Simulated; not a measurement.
Take CsPbCl3 in the cubic perovskite structure (space group Pm-3m, No. 221; a = 5.736 Å) as the base.

(Cell as relaxed with PBE.)

Levels (PAW, earlier PAW set): PBE (420 eV, no spin-orbit coupling); r2SCAN (500 eV, no SOC).

Each level relaxes its own structure.

```tsv
base	PBE	r2SCAN
volume per atom	37.74 Å³	36.53 Å³
lattice parameter a	5.736 Å	5.674 Å
band gap	2.22 eV	2.47 eV
```

Modification: full substitution Pb → Bi; the structure is relaxed again.

```
quantity              PBE    r2SCAN
---------------  --------  --------
volume per atom  37.07 Å³  35.96 Å³
band gap             zero      zero
```

PBE's volume per atom lies 1.11 Å³ above r2SCAN's (3.1 %); the two agree on the band gap. Neither level is exact; r2SCAN is the comparison here, not a measurement.

Spin-orbit coupling, missing from the scalar runs, can matter with Pb. No phonon test of stability was made. As relaxed here, CsBiCl3 is a hypothetical phase, not in the database extracts checked. The final runs are not spin-polarised. An odd electron count without spin: CsBiCl3. Many cubic perovskites are stable only at high temperature; tilts and polar distortions were not tested. This is not the structure that CsPbCl3 has at room temperature and ambient pressure.
